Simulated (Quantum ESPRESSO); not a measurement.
Output of a Quantum ESPRESSO run (abridged):

```
     Message from routine setup:
     using ibrav=0 with symmetry is DISCOURAGED, use correct ibrav instead
     G-vector sticks info
     --------------------
     sticks:   dense  smooth     PW     G-vecs:    dense   smooth      PW
     Sum        2315    1861    509                74061    52963    7667

     bravais-lattice index     =            0
     lattice parameter (alat)  =       9.8947  a.u.
     unit-cell volume          =    1108.9370 (a.u.)^3
     number of atoms/cell      =           16
     number of atomic types    =            3
     number of electrons       =       136.00
     number of Kohn-Sham states=           82
     kinetic-energy cutoff     =      50.0000  Ry
     charge density cutoff     =     250.0000  Ry
     scf convergence threshold =      1.0E-11
     mixing beta               =       0.7000
     number of iterations used =            8  plain     mixing
     Exchange-correlation= SLA  PW   PBE  PBE
                           (   1   4   3   4   0   0   0)

     crystal axes: (cart. coord. in units of alat)
               a(1) = (   1.000000   0.000000   0.000000 )
               a(2) = (   0.000000   1.193401   0.000000 )
               a(3) = (   0.000000   0.000000   0.959198 )

     reciprocal axes: (cart. coord. in units 2 pi/alat)
               b(1) = (  1.000000  0.000000  0.000000 )
               b(2) = (  0.000000  0.837941  0.000000 )
               b(3) = (  0.000000  0.000000  1.042537 )

     ./zn_pbe_v1.uspp.F.UPF
     Pseudo is Ultrasoft, Zval = 20.0
     Using radial grid of  943 points,  6 beta functions with:
     Q(r) pseudized with  8 coefficients,  rinner =    1.100   1.100   1.100
                                                       1.100   1.100

     ./si_pbe_v1.uspp.F.UPF
     Pseudo is Ultrasoft + core correction, Zval =  4.0
     Using radial grid of  899 points,  6 beta functions with:
   [... lines left out ...]
        14        N      tau(  14) = (  0.3919700  0.6521700  0.5891400  )
        15        N      tau(  15) = (  0.8919700  0.8478300  0.5891400  )
        16        N      tau(  16) = (  0.1080300  0.1521700  0.0891400  )

     number of k points=     8  Fermi-Dirac smearing, width (Ry)=  0.0015
                       cart. coord. in units 2pi/alat
        k(    1) = (   0.0000000   0.0000000   0.0000000), wk =   0.0740741
        k(    2) = (   0.0000000   0.0000000   0.3475125), wk =   0.1481481
        k(    3) = (   0.0000000   0.2793137   0.0000000), wk =   0.1481481
        k(    4) = (   0.0000000   0.2793137   0.3475125), wk =   0.2962963
        k(    5) = (   0.3333333   0.0000000   0.0000000), wk =   0.1481481
        k(    6) = (   0.3333333   0.0000000   0.3475125), wk =   0.2962963
        k(    7) = (   0.3333333   0.2793137   0.0000000), wk =   0.2962963
        k(    8) = (   0.3333333   0.2793137   0.3475125), wk =   0.5925926

     Dense  grid:    74061 G-vectors     FFT dimensions: (  50,  60,  48)

     Smooth grid:    52963 G-vectors     FFT dimensions: (  48,  54,  48)

     Initial potential from superposition of free atoms

     starting charge     135.9967, renormalised to     136.0000
     Self-consistent Calculation

     iteration #  1     ecut=    50.00 Ry     beta= 0.70
     Davidson diagonalization with overlap

---- Real-time Memory Report at c_bands before calling an iterative solver
           281 MiB given to the printing process from OS
           148 MiB allocation reported by mallinfo(arena+hblkhd)
------------------
     ethr =  1.00E-02,  avg # of iterations =  3.2

     total energy              =   -2044.68903503 Ry
     estimated scf accuracy    <       4.37309585 Ry

     iteration #  2     ecut=    50.00 Ry     beta= 0.70
     Davidson diagonalization with overlap

---- Real-time Memory Report at c_bands before calling an iterative solver
           392 MiB given to the printing process from OS
           167 MiB allocation reported by mallinfo(arena+hblkhd)
------------------
     ethr =  3.22E-03,  avg # of iterations =  4.5

     total energy              =   -2045.91134447 Ry
     estimated scf accuracy    <       3.78859865 Ry

     iteration #  3     ecut=    50.00 Ry     beta= 0.70
   [... lines left out ...]
------------------
     ethr =  2.79E-03,  avg # of iterations =  2.0

     total energy              =   -2046.60226585 Ry
     estimated scf accuracy    <       0.08436567 Ry

   [... 6 blocks of this kind left out ...]

     iteration # 10     ecut=    50.00 Ry     beta= 0.70
     Davidson diagonalization with overlap

---- Real-time Memory Report at c_bands before calling an iterative solver
           407 MiB given to the printing process from OS
           180 MiB allocation reported by mallinfo(arena+hblkhd)
------------------
     ethr =  5.47E-11,  avg # of iterations =  2.1

     total energy              =   -2046.62924857 Ry
     estimated scf accuracy    <          6.3E-09 Ry

     iteration # 11     ecut=    50.00 Ry     beta= 0.70
     Davidson diagonalization with overlap

---- Real-time Memory Report at c_bands before calling an iterative solver
           408 MiB given to the printing process from OS
           182 MiB allocation reported by mallinfo(arena+hblkhd)
------------------
     ethr =  4.67E-12,  avg # of iterations =  2.2
     End of self-consistent calculation

          k = 0.0000 0.0000 0.0000 (  6641 PWs)   bands (ev):

  -113.7891-113.7890-113.7889-113.7888 -67.9939 -67.9937 -67.9921 -67.9918
   -67.9646 -67.9643 -67.9630 -67.9627 -67.9552 -67.9549 -67.9545 -67.9542
    -6.7373  -5.1099  -5.0599  -3.8873  -3.8671  -3.6487  -3.4784  -3.4560
     1.6286   2.4967   3.2854   3.8213   3.9333   3.9498   4.0891   4.2858
     4.6658   4.7224   4.7283   4.7295   4.7779   4.8854   4.9418   4.9420
     4.9497   4.9718   5.0468   5.0822   5.1978   5.2279   5.2741   5.4307
     5.5663   5.7660   5.9354   5.9475   5.9960   6.5758   6.7794   6.9948
     7.2855   7.7025   8.0163   8.0941   8.4111   8.5098   9.6355   9.6555
     9.6825   9.7019   9.7224   9.7924  13.4936  15.6988  15.7562  15.7794
    15.9351  16.1928  16.4610  17.7548  18.4271  18.5506  18.9618  18.9618
    19.0115  19.5254

     occupation numbers
     1.0000   1.0000   1.0000   1.0000   1.0000   1.0000   1.0000   1.0000
     1.0000   1.0000   1.0000   1.0000   1.0000   1.0000   1.0000   1.0000
     1.0000   1.0000   1.0000   1.0000   1.0000   1.0000   1.0000   1.0000
     1.0000   1.0000   1.0000   1.0000   1.0000   1.0000   1.0000   1.0000
     1.0000   1.0000   1.0000   1.0000   1.0000   1.0000   1.0000   1.0000
     1.0000   1.0000   1.0000   1.0000   1.0000   1.0000   1.0000   1.0000
     1.0000   1.0000   1.0000   1.0000   1.0000   1.0000   1.0000   1.0000
     1.0000   1.0000   1.0000   1.0000   1.0000   1.0000   1.0000   1.0000
     1.0000   1.0000   1.0000   1.0000   0.0000   0.0000   0.0000   0.0000
     0.0000   0.0000   0.0000   0.0000   0.0000   0.0000   0.0000   0.0000
     0.0000   0.0000

          k = 0.0000 0.0000 0.3475 (  6616 PWs)   bands (ev):

  -113.7891-113.7890-113.7889-113.7888 -67.9938 -67.9937 -67.9920 -67.9919
   -67.9641 -67.9640 -67.9634 -67.9632 -67.9550 -67.9547 -67.9547 -67.9544
    -6.3525  -5.4746  -4.7698  -3.9692  -3.9239  -3.7749  -3.6623  -3.6256
     1.8006   2.5608   3.1947   3.4721   3.8975   3.9381   3.9655   4.3678
     4.6077   4.6849   4.7069   4.7103   4.7288   4.8633   4.8633   4.9253
   [... lines left out ...]
     the Fermi energy is    11.3745 ev
!    total energy              =   -2046.62924857 Ry
   [... lines left out ...]
     atom    4 type  1   force =     0.00049216    0.00008292   -0.00056463
     atom    5 type  2   force =     0.00006886   -0.00075929   -0.00020050
     atom    6 type  2   force =    -0.00006886    0.00075929   -0.00020050
     atom    7 type  2   force =    -0.00006886   -0.00075929   -0.00020050
     atom    8 type  2   force =     0.00006886    0.00075929   -0.00020050
     atom    9 type  3   force =     0.00090320   -0.00442438   -0.00209403
     atom   10 type  3   force =    -0.00090320    0.00442438   -0.00209403
     atom   11 type  3   force =    -0.00090320   -0.00442438   -0.00209403
     atom   12 type  3   force =     0.00090320    0.00442438   -0.00209403
     atom   13 type  3   force =    -0.00227386    0.00378338    0.00285916
     atom   14 type  3   force =     0.00227386   -0.00378338    0.00285916
     atom   15 type  3   force =     0.00227386    0.00378338    0.00285916
     atom   16 type  3   force =    -0.00227386   -0.00378338    0.00285916

     Total force =     0.014646     Total SCF correction =     0.000011

          total   stress  (Ry/bohr**3)                   (kbar)     P=       57.64
   0.00037889   0.00000000   0.00000000           55.74        0.00        0.00
   0.00000000   0.00039038   0.00000000            0.00       57.43        0.00
   0.00000000   0.00000000   0.00040620            0.00        0.00       59.75

   JOB DONE.
```

### Question
What input produced this log?

### Answer
Other spellings and defaults could give the same log, and not every line can be read from it. The input that was run (DFT, PBE, plane waves, GBRV 1.5 ultrasoft (PBE) pseudopotentials):

```fortran
&control
   calculation = 'scf',
   prefix = 'scf',
   outdir = './tmp',
   pseudo_dir = './',
   verbosity = 'high',
   tprnfor = .true.,
   tstress = .true.,
/
&system
   ibrav = 0,
   celldm(1) = 9.894730710,
   nat = 16,
   ntyp = 3,
   ecutwfc = 50,
   ecutrho = 250,
   occupations = 'smearing',
   smearing = 'fermi-dirac',
   degauss = 0.00147,
/
&electrons
   conv_thr = 1.0e-11,
/
ATOMIC_SPECIES
Zn    65.3800  zn_pbe_v1.uspp.F.UPF
Si    28.0850  si_pbe_v1.uspp.F.UPF
N     14.0070  n_pbe_v1.2.uspp.F.UPF
CELL_PARAMETERS alat
   1.000000000     0.000000000     0.000000000
   0.000000000     1.193401496     0.000000000
   0.000000000     0.000000000     0.959198184
ATOMIC_POSITIONS crystal
Zn    0.916480000    0.875580000    0.994580000
Zn    0.083520000    0.124420000    0.494580000
Zn    0.583520000    0.375580000    0.494580000
Zn    0.416480000    0.624420000    0.994580000
Si    0.572670000    0.874920000    0.493940000
Si    0.427330000    0.125080000    0.993940000
Si    0.927330000    0.374920000    0.993940000
Si    0.072670000    0.625080000    0.493940000
N     0.555720000    0.901500000    0.148340000
N     0.444280000    0.098500000    0.648340000
N     0.944280000    0.401500000    0.648340000
N     0.055720000    0.598500000    0.148340000
N     0.608030000    0.347830000    0.089140000
N     0.391970000    0.652170000    0.589140000
N     0.891970000    0.847830000    0.589140000
N     0.108030000    0.152170000    0.089140000
K_POINTS automatic
3 3 3  0 0 0
```

The starting cell comes from a database of computed structures (which also holds hypothetical and non-ambient phases and stackings), without a prior relaxation at this level. Its lattice was rescaled by a random factor within 2.5 % of one. With a pressure of about 6 GPa the cell is away from its equilibrium volume at this level.
